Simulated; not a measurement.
Base system: SrTiO₃ in the cubic perovskite structure (space group Pm-3m, No. 221; a = 3.9364 Å). Axes: x, y, z lie along the cube axes.

The values are results of PBE, PAW, 420 eV (no SOC), not measurements.

Strains are applied to the cell and any free atomic positions relax; under biaxial strain the out-of-plane vector relaxes too.

One change was made to it. Results:

The energy goes up by 0.7 meV/atom; the shortest interatomic distance rises by 0.005 Å to 1.973 Å; the band gap shrinks by 0.04 eV, from 1.84 eV to 1.80 eV.

Task: Name the change that was made.
A) biaxial strain +2.00 %, plane normal [111], relaxed out of plane
B) biaxial strain +1.00 %, plane normal [111], relaxed out of plane
C) biaxial strain +0.50 %, plane normal [111], relaxed out of plane

Result: C, biaxial strain +0.50 %, plane normal [111], relaxed out of plane. For comparison, the energy relative to the base in the other runs: biaxial strain +2.00 %, plane normal [111], relaxed out of plane gives +10 meV/atom; biaxial strain +1.00 %, plane normal [111], relaxed out of plane gives +2.6 meV/atom.

Stability against distortions was not tested. The final runs are not spin-polarised. Many cubic perovskites are stable only at high temperature; tilts and polar distortions were not tested.
